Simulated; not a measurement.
**What uniaxial strain ε_zz = +1.50 % does to MgSe**

Start from MgSe in the rock salt structure (space group Fm-3m, No. 225; a = 5.391 Å). Axes: x, y, z lie along the cube axes.

The change: the cell is stretched by 1.50 % along z with no lateral relaxation; the atoms relax in the strained cell.

Method: LDA, no spin-orbit coupling. k-mesh 11×11×11 (Γ-centred); smearing 0.05 eV (Fermi–Dirac).

```csv
quantity,base,changed,shift
volume per atom,19.59 Å³,19.88 Å³,+0.29 Å³
space group,Fm-3m (No. 225),I4/mmm (No. 139),–
energy relative to the base (free energy F),0 meV/atom,+1.8 meV/atom,+1.8 meV/atom
"pressure (mean of the normal stresses, compression positive)",0.0 kbar,-9.7 kbar,-9.7 kbar
band gap,1.72 eV,1.62 eV,-0.095 eV
gap character,–,"indirect, Γ → X",–
smallest direct gap,2.60 eV,2.45 eV,-0.15 eV
electron mass,"0.49 mₑ along k, 0.23 mₑ across (at X)","0.48 mₑ along k, 0.23 mₑ across (at X)",–
hole mass,–,"0.15 mₑ along z, 0.78 mₑ across (at Γ)",–
"valence-band top at Γ (three highest levels, from the VBM)","0.00, 0.00, 0.00 eV","0.00, -0.07, -0.07 eV",–
"valley order (the lowest conduction-band minima on the path, energy above the VBM, named in the base's zone)",X along ⟨100⟩ 1.72 eV; Γ 2.60 eV,X along [100] 1.62 eV; X along [001] 1.69 eV; Γ 2.45 eV,–
"stress (xx, yy, zz, yz, xz, xy; compression positive)",–,"(-0.52, -0.52, -1.86, 0.00, 0.00, 0.00) GPa",–
```

Final structure:

```
MgSe
1.0
    0.00000     2.69565     2.73608
    2.69565     0.00000     2.73608
    2.69565     2.69565     0.00000
Mg Se
1 1
Direct
  0.00000   0.00000   0.00000
  0.50000   0.50000   0.50000
```

Masses are band curvatures over ±0.01 Å⁻¹ around the edge. Along k means along the line from Γ to the band edge. No phonon test of stability was made. k-point labels follow each cell's own Brillouin zone.
